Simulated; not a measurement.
```cif
data_Mg4S4
_chemical_formula_sum 'Mg4 S4'
_space_group_name_H-M_alt 'Fm-3m'
_space_group_IT_number 225
_space_group_name_Hall '-F 4 2 3'
_cell_length_a 5.18168
_cell_length_b 5.18168
_cell_length_c 5.18168
_cell_angle_alpha 90.000
_cell_angle_beta 90.000
_cell_angle_gamma 90.000
loop_
_atom_site_label
_atom_site_type_symbol
_atom_site_symmetry_multiplicity
_atom_site_Wyckoff_symbol
_atom_site_fract_x
_atom_site_fract_y
_atom_site_fract_z
_atom_site_occupancy
Mg1 Mg 4 a 0.00000 0.00000 0.00000 1
S1 S 4 b 0.50000 0.50000 0.50000 1
```
(The calculation used a cell of 2 atoms; values per cell refer to that cell.)

Levels: band masses from HSE06, rigid bands; dielectric response from PBEsol run with an electronic-structure code.

**Question.** Estimate the Fröhlich constants of electrons and holes, and say whether a simple formula for the polar-limited mobility can be used at 300 K.

**Answer.** electrons: mass 0.35 mₑ, α = 1.11, intermediate coupling to a stiff mode, where neither simple mobility formula holds; holes: mass 0.95 mₑ, α = 1.83, intermediate coupling to a stiff mode, where neither simple mobility formula holds (ε∞ 5.5, static ε 14.8, LO 49 meV).

Model: isotropic Fröhlich coupling of one parabolic band to one effective longitudinal optical (LO) phonon, from the dielectric constants and phonon modes at the zone centre, chosen so that α equals the sum over the polar modes. Acoustic, nonpolar, intervalley and impurity scattering are left out, and they lower the mobility further; with several valleys or bands the averaged mass is a rough stand-in. Semilocal functionals tend to overestimate ε∞, which makes α low and the mobility high.
